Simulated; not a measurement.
A run: Ta2O5 with a change (pressure 7.5 GPa); PBEsol, PAW, 420 eV (no SOC).

Input:

Input:
```yaml
crystal:
  lattice:
    - [3.6550849006, 0, 0]
    - [0, 3.8386784422, 0]
    - [0, 0, 6.3470304242]
  atoms:
    - { symbol: O, position: [0, 0, 0.3211481858] }
    - { symbol: O, position: [0, 0, 0.6788518142] }
    - { symbol: O, position: [0.5, 0.5, 0.5] }
    - { symbol: Ta, position: [0.5, 0, 0.5] }
    - { symbol: O, position: [0.5, 0, 0] }
    - { symbol: Ta, position: [0, 0, 0] }
    - { symbol: O, position: [0, 0.5, 0] }
basis: { ecutwfc: 420, ecutrho_ratio: 4, xc_grid: 2, fft_grid_basis: typed }
kpoints: { mp_grid: { grid: [7, 7, 4] } }
hamiltonian:
  xc: pbesol
  dispersion: none
  pseudopotentials: { kind: paw }
scf: { occupations: { method: fermi_dirac, width: 0.05 } }
relax: { f_tol: 0.01, max_steps: 60, cell: { stress_tol: 0.02, p_target: 7.5 } }
output: { forces: true, stress: true }
checkpoint: { write: state.ck, write_every: 1000 }
```

Output (explanatory and most iteration lines left out):

```
Relaxation: its limit of steps is 60 (relax.max_steps)
Pseudopotential: O, paw, valence charge 6
Pseudopotential: Ta, paw, valence charge 13
Crystal: 7 atoms, lattice volume = 89.053 Å³
Basis set: ecut = 420 eV, 1753 PW (Γ), exchange–correlation on 50×54×90 points (8 copies of the dense FFT grid, shifted against one another)
Bands: 35, of which v1, the nominal top of the filled ones, is band 28 counted from 1 (27 counted from 0)
Symmetry: 8 space group operations
Space group: Pmmm (ITA 47), of the structure as read, at distance tolerance 4.5e-5 Å
k-points: 48 of 196
Functional: x = pbesol(κ = 0.804, μ = 0.12345679012345678), c = pbesol(β = 0.046)
SCF iter   1: F=—  HF=-22422.312267 eV  |F-HF|=—  |Δ(HF+E_count)|=         —  Δρ=1.49e-2  dr2=1.49e-1  ethr=1.77e-3  ⟨swp⟩=5.9  Hψ=6992  notcnv=0  defer=7
SCF iter   2: F=—  HF=-22422.280096 eV  |F-HF|=—  |Δ(HF+E_count)|=   3.22e-2  Δρ=4.45e-3  dr2=2.06e-2  ethr=2.65e-4  ⟨swp⟩=2.0  Hψ=3083  notcnv=0  defer=49
SCF 1 converged in 9 iterations: F = -22422.276381 eV  dr2 = 1.87e-8
relax step   1: F+E_penalty+E_count = -22422.27638069 eV  Δ(F+E_penalty+E_count) = +0.000e0 eV  max|allowed force component| = 6.473e-5 eV/Å  Δτ_max = 0.0000 Å  P = +4.998 GPa  Ω = 89.053 Å³  (9 SCF iters, dr2 threshold 1.00e-7 eV, accepted)
[... steps on the carried basis left out ...]
relax step   8: F+E_penalty+E_count = -22422.23981166 eV  Δ(F+E_penalty+E_count) = +9.732e-5 eV  max|allowed force component| = 6.729e-5 eV/Å  Δτ_max = 0.0000 Å  P = +7.497 GPa  Ω = 88.113 Å³  stress off target by 4.13e-3 GPa  SCF on the basis re-selected at this cell (its energy is not comparable with the rows above)  (8 SCF iters)
SCF converged after 8 iterations
Free energy (F): -22422.239812 eV
Internal energy: -22422.239410 eV  (E = F + TS)
E sigma→0 (E₀):  -22422.239611 eV
Entropy (-TS):   -0.000401 eV (-0.057 meV/atom)
Fermi energy:    9.405170 eV
--- Forces (eV/Å), atoms counted from 1 ---
  atom   1  O      0.00000000    -0.00000000     0.00006729
  atom   2  O     -0.00000000     0.00000000    -0.00006729
  atom   3  O     -0.00000000     0.00000000     0.00000000
  atom   4  Ta     0.00000000    -0.00000000     0.00000000
  atom   5  O     -0.00000000    -0.00000000     0.00000000
  atom   6  Ta     0.00000000     0.00000000     0.00000000
  atom   7  O     -0.00000000     0.00000000     0.00000000
--- Stress (GPa, compression-positive) ---
        7.499609      -0.000000       0.000000
       -0.000000       7.495985      -0.000000
        0.000000      -0.000000       7.495866
  P = ⅓ Tr σ = 7.4972 GPa (74.972 kbar)
--- Relaxed structure (6 steps of the walk, 6 accepted, 2 SCFs on fresh bases) ---
  cell:  # Å, volume = 88.1133 Å³
    - [3.6480512949426664, -1.0719230419144517e-32, 9.852233841125477e-34]
    - [-1.1257653336640672e-32, 3.82908954138763, -1.8460233881449456e-18]
    - [1.7108338010340396e-33, -3.052291767795399e-18, 6.307899910926685]
  atoms:
    - { symbol: O, position: [-2.1382117680737565e-50, 1.9091432033419886e-20, 0.32135618871686544] }
    - { symbol: O, position: [4.276423536147513e-50, -1.9091432033419934e-20, 0.6786438112831346] }
    - { symbol: O, position: [0.5, 0.5, 0.5] }
    - { symbol: Ta, position: [0.5, -9.62964972193618e-35, 0.5] }
    - { symbol: O, position: [0.5, 4.621790696023665e-37, -9.608646583728414e-21] }
    - { symbol: Ta, position: [0.0, 3.597909851345731e-36, -9.608646583728414e-21] }
    - { symbol: O, position: [-3.4204075376984584e-49, 0.5, -9.608646583728424e-21] }
```

Spin-orbit coupling, missing from the scalar runs, can matter with Ta. Load acts through the strain it causes; cell and atoms are relaxed under it. This small Pmmm cell is an idealised model of β-Ta2O5, not the lowest-energy structure of the oxide, and the relaxation kept its symmetry. Whether it is dynamically stable was not tested. Competing high-pressure phases were not computed. The cell was made from Ta2O5 (space group Pmmm, No. 47) by this change: pressure 7.5 GPa.
